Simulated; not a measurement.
## Pressure series in hypothetical CuCl, started from a P3_121 cell

Base system: CuCl (space group P3_121, No. 152; a hypothetical phase, not in the database extracts checked; made of chains).

```
CuCl
1.0
    3.97628     0.00000     0.00000
   -1.98814     3.44356     0.00000
    0.00000     0.00000     8.97392
Cu Cl
3 3
Direct
  0.22051   0.22051   0.50000
  0.77949   0.00000   0.83333
  0.00000   0.77949   0.16667
  0.56246   0.56246   0.00000
  0.43754   0.00000   0.33333
  0.00000   0.43754   0.66667
```

Cell and atoms are relaxed at each pressure.

Method: PBEsol (PAW; 420 eV plane waves; no SOC).

Two rows of this table had their results exchanged by mistake.

| pressure | volume per atom (Å³) | shortest distance (Å) | band gap |
|---|---|---|---|
| pressure 0.3 GPa | 16.73 | 2.324 | 0.25 eV |
| pressure 0.7 GPa | 15.79 | 2.282 | 0.42 eV |
| pressure 1.5 GPa | 16.45 | 2.312 | 0.30 eV |
| pressure 3 GPa | 16.15 | 2.298 | 0.35 eV |
| pressure 5 GPa | 16.63 | 2.320 | 0.27 eV |
| pressure 7.5 GPa | 15.39 | 2.263 | 0.51 eV |
| pressure 10 GPa | 15.04 | 2.247 | 0.59 eV |

Task: Which two?

Result: The rows for pressure 0.7 GPa and pressure 5 GPa: the volume has to fall steadily with pressure, so 16.63 Å³ belongs to pressure 0.7 GPa and 15.79 Å³ to pressure 5 GPa.

Load acts through the strain it causes; cell and atoms are relaxed under it. No phonon test of stability was made. Competing high-pressure phases were not computed. No Hubbard U is applied. All final runs are without spin polarisation. Along this pressure series the structure jumps between 0 GPa and pressure 0.3 GPa; all rows of the table are a denser P6_422 form, in which each Cu has four Cl neighbours instead of the two in the chains. No dispersion term is included in the PBEsol runs. A zero or small gap of CuCl under pressure 0.3 GPa, CuCl under pressure 0.7 GPa and CuCl under pressure 1.5 GPa can be the functional's error rather than a property of the material.
